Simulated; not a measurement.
A geometry from early in the relaxation of the (000-1) surface of wurtzite CdS, S-terminated, 2x2 with 2 F on 4 top atoms (bottom of the slab: 2 H on 4 bottom sites).

Host crystal: wurtzite CdS, with a band gap (PBE, scalar-relativistic without spin-orbit coupling).

```
CELL_PARAMETERS angstrom
      8.39264     0.00000     0.00000
     -4.19632     7.26824     0.00000
      0.00000     0.00000    31.00000
ATOMIC_POSITIONS crystal
  Cd 0.33542 0.16463 0.31935
  Cd 0.83118 0.16887 0.33043
  Cd 0.33114 0.66880 0.33045
  Cd 0.83538 0.66457 0.31936
  S  0.16715 0.33282 0.35056
  S  0.66636 0.33361 0.35232
  S  0.16635 0.83367 0.35235
  S  0.66719 0.83284 0.35059
  Cd 0.16667 0.33333 0.43439
  Cd 0.66667 0.33333 0.43439
  Cd 0.16667 0.83333 0.43439
  Cd 0.66667 0.83333 0.43439
  S  0.33333 0.16667 0.46160
  S  0.83333 0.16667 0.46160
  S  0.33333 0.66667 0.46160
  S  0.83333 0.66667 0.46160
  Cd 0.33233 0.16501 0.54398
  Cd 0.83257 0.16477 0.54397
  Cd 0.33430 0.66818 0.54495
  Cd 0.83403 0.66845 0.54496
  S  0.16556 0.33119 0.57222
  S  0.66563 0.33117 0.57212
  S  0.16767 0.83524 0.57163
  S  0.66762 0.83533 0.57173
  Cd 0.17636 0.35277 0.65485
  Cd 0.67639 0.35273 0.65483
  Cd 0.15714 0.81424 0.65540
  Cd 0.65712 0.81427 0.65542
  S  0.33187 0.16375 0.68041
  S  0.83187 0.16373 0.68042
  S  0.33442 0.66889 0.68344
  S  0.83445 0.66884 0.68342
  H  0.33306 0.16688 0.26457
  H  0.83310 0.66697 0.26458
  F  0.33373 0.16736 0.73286
  F  0.83366 0.16742 0.73287
```

Slab: 36 atoms, 14.5 Å thick at the start with caps and adatoms; k 3x3x1, smearing 0.025 eV, dipole-corrected; one frame; no symmetry held; no spin, no spin-orbit, no U.

### Question
Which of the free atoms feel forces over three tenths of the largest in PBE, and what are they? Held atoms (counted from 1): 9, 10, 11, 12, 13, 14, 15, 16.

### Answer


| atom | Fx (eV/Å) | Fy | Fz |
|---|---|---|---|
| Cd3 | -0.08 | 0.05 | 0.60 |
| Cd2 | -0.08 | 0.04 | 0.59 |
| S29 | 0.00 | -0.01 | -0.51 |
| S30 | 0.00 | -0.01 | -0.51 |
| Cd27 | 0.00 | -0.36 | -0.02 |
| Cd28 | 0.00 | -0.36 | -0.02 |
| H33 | -0.01 | 0.01 | -0.33 |
| H34 | -0.01 | 0.01 | -0.33 |
| F35 | 0.00 | 0.02 | 0.33 |
| F36 | 0.00 | 0.02 | 0.33 |
| Cd1 | 0.15 | -0.09 | -0.24 |
| Cd4 | 0.15 | -0.08 | -0.24 |
| Cd25 | 0.00 | 0.28 | -0.02 |
| Cd26 | 0.00 | 0.27 | -0.03 |
| S31 | 0.00 | 0.08 | 0.20 |
| S32 | 0.00 | 0.08 | 0.19 |
